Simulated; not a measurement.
Consider the energy of the reaction as written. Reaction: C (graphite) + 2 Nb (bcc) → cell A. A negative value means that the right-hand side lies lower.

Cell A: a sheet of composition Nb2C laid out as a (111) plane of NbC (rock salt, Fm-3m), 3 atoms, hexagonal cell of 3.15 Å (8.6 Å²), symmetry P-3m1, 2.3 Å thick under 16 Å of vacuum, in-plane vectors held at the crystal's; planes from bottom to top: Nb | C | Nb; all atoms within 0.5 Å of the crystal's sites, so no reconstruction; a model cell; spin state with PBE: run without spin, k-point mesh 11×11×1.
```
CELL_PARAMETERS angstrom
      3.14643     0.00000     0.00000
     -1.57321     2.72489     0.00000
      0.00000     0.00000    18.56905
ATOMIC_POSITIONS crystal
  Nb 0.33333 0.66667 0.56312
  C  0.00000 0.00000 0.50000
  Nb 0.66667 0.33333 0.43688
```

Reference: C (graphite, P6₃/mmc), 4 atoms in the cell, k-point mesh 18×18×6 on the run's own vectors. Conventional cell: a = 2.4650 Å, b = 2.4650 Å, c = 6.7419 Å, α = 90.00°, β = 90.00°, γ = 120.00°.

Reference: Nb (bcc, Im-3m), 1 atom in the cell; spin state with PBE: run without spin, k-point mesh 26×26×26 on the run's own vectors. Conventional cell: a = b = c = 3.2674 Å, α = β = γ = 90.00°.

Plane-wave PAW calculations with the program, its default PAW set, cutoff 420 eV. The structures are at rest with PBE+D3(BJ), within the held lattices; other levels are single points on them. Neutral cells; Fermi-Dirac smearing of at most 0.10 eV in the solids, energies taken to zero width. The lattices are those relaxed with PBE+D3(BJ) or held as stated, so at other levels the solids can be strained, which adds to the spread. A dispersion term (D3(BJ), or D4 for r2SCAN) was computed beside these levels and is taken off wherever the name lacks it. Nuclei at rest; no vibrational terms. Cell A has symmetry P-3m1 and got no random move, so less symmetric positions, which may lie lower, weren't tried.

Q: Give the value at the level PBE.

A: 0.93 eV, for C (graphite) + 2 Nb (bcc) → cell A.

Q: List the value at the remaining levels and say how far they part.

A: 
```tsv
Method	value (eV)	less PBE
PBE+D3(BJ)	1.66	0.73
```

The levels span 0.73 eV, from PBE (0.93) to PBE+D3(BJ) (1.66).
